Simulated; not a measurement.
Base system: PbI2 in the CdI2 type structure (space group P-3m1, No. 164; a = 4.439 Å, c = 6.741 Å; layered). Axes: x lies along a and z along c of the hexagonal cell.

It is then changed as follows: compressive biaxial strain of 0.56 % in the plane normal to [001], as in epitaxy on a mismatched substrate; the out-of-plane cell vector and the atoms relax.

Levels (PAW): PBEsol-D3(BJ) (420 eV, no SOC); r2SCAN (500 eV, no spin-orbit coupling); HSE06 (420 eV, no spin-orbit coupling).

One geometry, relaxed with PBEsol-D3(BJ), under each level:

```tsv
level	band gap	lowest conduction level above the VBM at special points	electron mass	hole mass
PBEsol-D3(BJ)	1.92 eV	A 1.92 eV; Γ 2.29 eV; M 2.39 eV; L 2.59 eV	0.74 mₑ along k, 0.20 mₑ across (at A)	0.41 mₑ (at A)
r2SCAN	2.43 eV	A 2.43 eV; Γ 2.73 eV; M 2.84 eV; L 3.00 eV	0.96 mₑ along k, 0.23 mₑ across (at A)	0.44 mₑ along k, 0.41 mₑ across (at A)
HSE06	2.69 eV	A 2.69 eV; Γ 3.02 eV; M 3.13 eV	–	–
```

Single points use the geometry relaxed with PBEsol-D3(BJ). HSE06 gaps are upper bounds (no full band path). With I and Pb present, leaving out spin-orbit coupling can change the band edges. Masses are band curvatures over ±0.01 Å⁻¹ around the edge. Along k means along the line from Γ to the band edge. No phonon test of stability was made.
